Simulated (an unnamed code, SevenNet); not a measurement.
For WCl6 (R-3, No. 148), the machine-learned potential SevenNet-l3i5 (trained on PBE and PBE+U data) gives:

| Item | Result |
|---|---|
| lattice parameter a | 6.721 Å |
| lattice parameter c | 17.633 Å |

Q: What does r²SCAN in the unnamed code (plane waves, PAW) give for the same quantities?

A: 
- lattice constant a: 6.253 Å (shrinks by 7.0 %)
- lattice parameter c: 17.120 Å (falls by 2.9 %)

Changes are worked out from the printed values.

Unless a cell is named, each level is at its own relaxed cell (SevenNet-l3i5 32.84, r²SCAN 27.61 Å³/atom).

Levels without +SOC leave out spin–orbit coupling, which shifts energies and cells of such heavy elements.

Caveats: neither r²SCAN nor the PBE data behind SevenNet-l3i5 has a dispersion term, which matters for the spacing of the molecules in this crystal; the cell moved over 20 % in volume from its start (SevenNet-l3i5). The unnamed code's density-functional and Hartree–Fock values are scalar-relativistic unless marked +SOC, with PAW data made under PBE.

The unnamed code is a program for electronic structure.
